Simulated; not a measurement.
# AgI, pressure series

The parent structure is AgI in the rock salt structure (space group Fm-3m, No. 225; a = 5.985 Å; a model cell, its experimental status unchecked).

Cell and atoms are relaxed at each pressure.

Computed with Kohn–Sham DFT with the PBEsol functional, run with PAW and 420 eV plane waves, no spin-orbit coupling.

Computed cases, in order: pressure −2 GPa; pressure −1 GPa; 0 GPa (base); pressure 0.9 GPa; pressure 2.1 GPa; pressure 4.5 GPa; pressure 9 GPa; pressure 15 GPa; pressure 22.5 GPa; pressure 30 GPa.

Question: Between which two neighbouring cases does the band gap open or close?

Answer: Between pressure 4.5 GPa (0.15 eV) and pressure 9 GPa (zero). The whole series: pressure −2 GPa: 0.52 eV; pressure −1 GPa: 0.45 eV; 0 GPa (base): 0.38 eV; pressure 0.9 GPa: 0.33 eV; pressure 2.1 GPa: 0.26 eV; pressure 4.5 GPa: 0.15 eV; pressure 9 GPa: zero; pressure 15 GPa: zero; pressure 22.5 GPa: zero; pressure 30 GPa: zero.

A case with no gap was solved on a k-mesh chosen for an insulator, which is coarse for it. Spin-orbit coupling, missing from the scalar runs, can matter with I. Load acts through the strain it causes; cell and atoms are relaxed under it. No phonon test of stability was made. Competing high-pressure phases were not computed. The final runs are not spin-polarised. This is not the structure that AgI has at room temperature and ambient pressure. A zero or small gap of AgI under pressure 2.1 GPa, AgI under pressure 4.5 GPa, AgI under pressure 9 GPa and AgI under pressure 15 GPa can be the functional's error rather than a property of the material.
